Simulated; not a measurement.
## By hand: formation energy of B2O (P-3m1) from the elements

Consider the formation energy of B2O (P-3m1) from the elements. Reaction: 2 B (R-3m) + 1/2 O2 (gas) → B2O (P-3m1). A negative value means that the right-hand side lies lower. The value is per atom of the solid.

B2O (P-3m1), 6 atoms in the cell; this is a cell whose start was taken from, or built on, an entry of a structure database, and that this text hasn't matched to a measured one; metallic (partly filled levels) with PBE. Conventional cell: a = b = 2.545 Å, c = 9.671 Å, α = β = 90.00°, γ = 120.00°.

Setting: static, neutral cells (PAW) whose structures rest at the PBE+D3(BJ) level. The program runs with its PAW set soft_1. Other levels take these structures. The lattices are those relaxed with PBE+D3(BJ), so at other levels the solids can be strained, which adds to the spread. A dispersion term (D3(BJ), or D4 for r2SCAN) was computed beside these levels and is taken off wherever the name lacks it. Space groups of crystals are read within 0.01 Å.

Total energies of the cells in eV, at zero smearing width. They compare only within one column; the weights balance every element.

| cell | atoms | weight | PBE | PBEsol |
|---|---|---|---|---|
| B2O (P-3m1) | 6 | +3 | -1756.38326 | -1730.22284 |
| B (R-3m) | 12 | −1 | -1870.96419 | -1832.02866 |
| O2 (gas) | 2 | −3 | -1129.95062 | -1116.58054 |

PBE: 3 × (-1756.38326) − (-1870.96419) − 3 × (-1129.95062) = -8.334 eV; dividing by 18 atoms gives -0.46 eV/atom.

PBEsol: 3 × (-1730.22284) − (-1832.02866) − 3 × (-1116.58054) = -8.898 eV; dividing by 18 atoms gives -0.49 eV/atom.

What follows from the PBE value: A formula unit of B2O has 3 atoms, so it forms with -0.4630 × 3 = -1.389 eV, or -134.0 kJ/mol at 96.485 kJ/mol per eV.
